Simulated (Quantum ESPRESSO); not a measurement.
**A self-consistent single point of CdCO3 (R-3c, 10 atoms in the cell) with Quantum ESPRESSO**

Computed with LDA (PZ), GBRV 1.5 ultrasoft (LDA) pseudopotentials (plane waves; Quantum ESPRESSO).

Input:

```fortran
&control
   calculation = 'scf',
   outdir = './work',
   pseudo_dir = './',
   tprnfor = .true.,
   tstress = .true.,
/
&system
   ibrav = 5,
   celldm(1) = 11.5851126999,
   celldm(4) = 0.677916859857,
   nat = 10,
   ntyp = 3,
   ecutwfc = 40,
   ecutrho = 200,
   occupations = 'smearing',
   smearing = 'cold',
   degauss = 0.0073499,
/
&electrons
   conv_thr = 1.0e-11,
   mixing_beta = 0.4,
/
ATOMIC_SPECIES
Cd   112.4140  cd_lda_v1.uspp.F.UPF
C     12.0110  c_lda_v1.2.uspp.F.UPF
O     15.9990  o_lda_v1.2.uspp.F.UPF
ATOMIC_POSITIONS bohr
Cd    0.0000000000    0.0000000000    0.0000000000
Cd    0.0000000000    0.0000000000   15.3993791344
C     0.0000000000    0.0000000000    7.6996895672
C     0.0000000000    0.0000000000   23.0990687017
O     1.2152757844    3.2634034826   17.9659423235
O    -3.4338282110   -0.5792420394   17.9659423235
O     2.2185524266   -2.6841614432   17.9659423235
O    -1.2152757844   -3.2634034826   12.8328159454
O     3.4338282110    0.5792420394   12.8328159454
O    -2.2185524266    2.6841614432   12.8328159454
K_POINTS automatic
7 7 7  0 0 0
```

Output (repeated stretches shortened):

```
     G-vector sticks info
     --------------------
     sticks:   dense  smooth     PW     G-vecs:    dense   smooth      PW
     Sum        1571    1261    385                36719    26309    4481

     bravais-lattice index     =            5
     lattice parameter (alat)  =      11.5851  a.u.
     unit-cell volume          =     768.6721 (a.u.)^3
     number of atoms/cell      =           10
     number of atomic types    =            3
     number of electrons       =        68.00
     number of Kohn-Sham states=           41
     kinetic-energy cutoff     =      40.0000  Ry
     charge density cutoff     =     200.0000  Ry
     scf convergence threshold =      1.0E-11
     mixing beta               =       0.4000
     number of iterations used =            8  plain     mixing
     Exchange-correlation= SLA  PZ   NOGX NOGC
                           (   1   1   0   0   0   0   0)

     crystal axes: (cart. coord. in units of alat)
               a(1) = (   0.401300  -0.231691   0.886159 )
               a(2) = (   0.000000   0.463381   0.886159 )
               a(3) = (  -0.401300  -0.231691   0.886159 )

     reciprocal axes: (cart. coord. in units 2 pi/alat)
               b(1) = (  1.245951 -0.719350  0.376155 )
               b(2) = (  0.000000  1.438700  0.376155 )
               b(3) = ( -1.245951 -0.719350  0.376155 )

     ./cd_lda_v1.uspp.F.UPF
     Pseudo is Ultrasoft + core correction, Zval = 12.0
     Using radial grid of  889 points,  6 beta functions with:
     Q(r) pseudized with  6 coefficients,  rinner =    1.000   1.000   1.000
                                                       1.000   1.000

     ./c_lda_v1.2.uspp.F.UPF
     Pseudo is Ultrasoft + core correction, Zval =  4.0
     Using radial grid of  721 points,  4 beta functions with:
     Q(r) pseudized with  8 coefficients,  rinner =    1.100   1.100   1.100

     ./o_lda_v1.2.uspp.F.UPF
     Pseudo is Ultrasoft + core correction, Zval =  6.0
     Using radial grid of  737 points,  5 beta functions with:
     Q(r) pseudized with  8 coefficients,  rinner =    0.900   0.900   0.900
                                                       0.900   0.900

     atomic species   valence    mass     pseudopotential
     Cd               12.00   112.41400     Cd( 1.00)
     C                 4.00    12.01100     C ( 1.00)
     O                 6.00    15.99900     O ( 1.00)

     12 Sym. Ops., with inversion, found ( 6 have fractional translation)

   Cartesian axes

     site n.     atom                  positions (alat units)
         1        Cd     tau(   1) = (   0.0000000   0.0000000   0.0000000  )
         2        Cd     tau(   2) = (   0.0000000   0.0000000   1.3292386  )
         3        C      tau(   3) = (   0.0000000   0.0000000   0.6646193  )
         4        C      tau(   4) = (   0.0000000   0.0000000   1.9938579  )
         5        O      tau(   5) = (   0.1048998   0.2816894   1.5507784  )
         6        O      tau(   6) = (  -0.2964001  -0.0499988   1.5507784  )
         7        O      tau(   7) = (   0.1915003  -0.2316906   1.5507784  )
         8        O      tau(   8) = (  -0.1048998  -0.2816894   1.1076988  )
         9        O      tau(   9) = (   0.2964001   0.0499988   1.1076988  )
        10        O      tau(  10) = (  -0.1915003   0.2316906   1.1076988  )

     number of k points=    44  Marzari-Vanderbilt smearing, width (Ry)=  0.0073
                       cart. coord. in units 2pi/alat
        k(    1) = (   0.0000000   0.0000000   0.0000000), wk =   0.0058309
        k(    2) = (  -0.1779930  -0.1027643   0.0537365), wk =   0.0349854
        k(    3) = (  -0.3559860  -0.2055286   0.1074729), wk =   0.0349854
   [... 41 lines left out ...]

     Dense  grid:    36719 G-vectors     FFT dimensions: (  54,  54,  54)

     Smooth grid:    26309 G-vectors     FFT dimensions: (  48,  48,  48)

     Initial potential from superposition of free atoms

     starting charge      66.9999, renormalised to      68.0000

     negative rho (up, down):  3.953E-02 0.000E+00

     Self-consistent Calculation

     iteration #  1     ecut=    40.00 Ry     beta= 0.40
     Davidson diagonalization with overlap
     ethr =  1.00E-02,  avg # of iterations =  2.0

     negative rho (up, down):  3.944E-02 0.000E+00

     total energy              =    -445.71686944 Ry
     estimated scf accuracy    <       0.98129730 Ry

     iteration #  2     ecut=    40.00 Ry     beta= 0.40
     Davidson diagonalization with overlap
     ethr =  1.44E-03,  avg # of iterations =  2.0

     negative rho (up, down):  3.974E-02 0.000E+00

     total energy              =    -445.93615124 Ry
     estimated scf accuracy    <       0.06825575 Ry

     iteration #  3     ecut=    40.00 Ry     beta= 0.40
     Davidson diagonalization with overlap
     ethr =  1.00E-04,  avg # of iterations =  3.3

     negative rho (up, down):  3.999E-02 0.000E+00

     total energy              =    -445.93374585 Ry
     estimated scf accuracy    <       0.01716717 Ry

   [... 8 blocks of this kind left out ...]

     iteration # 12     ecut=    40.00 Ry     beta= 0.40
     Davidson diagonalization with overlap
     ethr =  7.68E-13,  avg # of iterations =  2.2

     negative rho (up, down):  4.009E-02 0.000E+00

     total energy              =    -445.93520789 Ry
     estimated scf accuracy    <          2.4E-11 Ry

     iteration # 13     ecut=    40.00 Ry     beta= 0.40
     Davidson diagonalization with overlap
     ethr =  1.00E-13,  avg # of iterations =  3.7

     negative rho (up, down):  4.009E-02 0.000E+00

     End of self-consistent calculation

          k = 0.0000 0.0000 0.0000 (  3303 PWs)   bands (ev):

   -16.2920 -15.9931 -12.9803 -12.9803 -12.8311 -12.8311  -3.0832  -2.5956
    -2.1132  -2.1132  -1.8458  -1.0143  -1.0143  -0.9829  -0.9829  -0.3915
    -0.3915  -0.1958  -0.1958  -0.1662   0.0833   0.4064   1.7054   1.7054
     3.1956   3.1956   3.7393   3.9424   3.9424   4.4997   4.5260   4.5260
     4.9639   4.9639   8.6272   9.9949  10.7658  13.6190  14.2981  15.3837
    15.3837

          k =-0.1780-0.1028 0.0537 (  3287 PWs)   bands (ev):

   -16.2644 -15.9987 -12.9850 -12.9777 -12.8684 -12.8469  -2.9722  -2.7171
    -2.0320  -1.9844  -1.7368  -1.1725  -1.0908  -1.0156  -0.8036  -0.4155
    -0.3536  -0.1814  -0.1775  -0.1339   0.1135   0.4616   1.5995   1.6516
     2.9496   2.9636   3.8100   3.8408   4.0554   4.3194   4.5144   4.5160
     4.8639   5.1571   8.9810  10.0404  10.8892  13.7165  14.0271  14.8217
    15.3929

   [... 42 blocks of this kind left out ...]

     the Fermi energy is     8.1368 ev

!    total energy              =    -445.93520789 Ry
     estimated scf accuracy    <          1.9E-12 Ry
     smearing contrib. (-TS)   =      -0.00000000 Ry
     internal energy E=F+TS    =    -445.93520789 Ry

     The total energy is F=E-TS. E is the sum of the following terms:
     one-electron contribution =    -119.69352083 Ry
     hartree contribution      =     109.11640849 Ry
     xc contribution           =    -128.47043762 Ry
     ewald contribution        =    -306.88765793 Ry

     convergence has been achieved in  13 iterations

     negative rho (up, down):  4.009E-02 0.000E+00

     Forces acting on atoms (cartesian axes, Ry/au):

     atom    1 type  1   force =     0.00000000    0.00000000   -0.00000000
     atom    2 type  1   force =    -0.00000000   -0.00000000   -0.00000000
     atom    3 type  2   force =     0.00000000    0.00000000    0.00000000
     atom    4 type  2   force =     0.00000000    0.00000000   -0.00000000
     atom    5 type  3   force =     0.00082794   -0.00143403   -0.00000000
     atom    6 type  3   force =     0.00082794    0.00143403    0.00000000
     atom    7 type  3   force =    -0.00165587    0.00000000    0.00000000
     atom    8 type  3   force =    -0.00082794    0.00143403    0.00000000
     atom    9 type  3   force =    -0.00082794   -0.00143403   -0.00000000
     atom   10 type  3   force =     0.00165587   -0.00000000    0.00000000

     Total force =     0.004056     Total SCF correction =     0.000003

     negative rho (up, down):  4.009E-02 0.000E+00
          total   stress  (Ry/bohr**3)                   (kbar)     P=      -34.84
  -0.00022110   0.00000000  -0.00000000          -32.53        0.00       -0.00
  -0.00000000  -0.00022110  -0.00000000           -0.00      -32.53       -0.00
   0.00000000  -0.00000000  -0.00026826            0.00       -0.00      -39.46

   JOB DONE.
```

The run converged in 13 iterations.

The starting cell comes from a database of published, mostly measured structures (it also holds non-ambient and calculated ones), without a prior relaxation at this level. With a pressure of about -3 GPa the cell is away from its equilibrium volume at this level.

Cost on one core of a shared machine: roughly 2 min.
